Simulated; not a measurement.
Base system: Cs in the bcc (W type) structure (space group Im-3m, No. 229; a = 6.0106 Å).

The other end (x = 1) is La in the bcc (W type) structure (space group Im-3m, No. 229; a model cell, its experimental status unchecked): 34.71 Å³/atom, gap zero; this end may not be an ambient phase.

Calculations: unnamed code, PBEsol, PAW, cutoff 420 eV, without spin-orbit coupling.

Before the change:

- Band gap: zero

One thing is altered: a fraction x = 0.25 of the Cs sites is given to La, ordered in a cell of 4 atoms (starting symmetry P2/m) and fully relaxed.

Starting cell:

```yaml
crystal:
  lattice:
    - [-2.82423, 2.82423, 2.82423]
    - [5.64846, 5.64846, 0.00000]
    - [-2.82423, 2.82423, -8.47269]
  atoms:
    - { symbol: Cs, position: [0.00000, 0.00000, 0.00000] }
    - { symbol: La, position: [0.50000, 0.00000, 0.50000] }
    - { symbol: Cs, position: [0.25000, 0.50000, 0.75000] }
    - { symbol: Cs, position: [0.75000, 0.50000, 0.25000] }
```

What happens to the mixing energy?

The mixing energy amounts to +0.47 eV/atom (to 0.01 eV only: unlike meshes or grids) (against an end that may be hypothetical).

Predict the new deviation of the volume from the linear.

The deviation of the volume from the linear (Vegard-type) interpolation comes out as -24.0 %.

Estimate the effect on the band gap.

The band gap is still zero.

Each cell is one ordered arrangement of few atoms, which overstates ordering effects compared with a random alloy. No phonon test of stability was made. All final runs are without spin polarisation. Under x(La) = 0.25, 4 atoms, P2/m the cell changed shape so far that it is another structure. This is not the structure that La has at room temperature and ambient pressure.
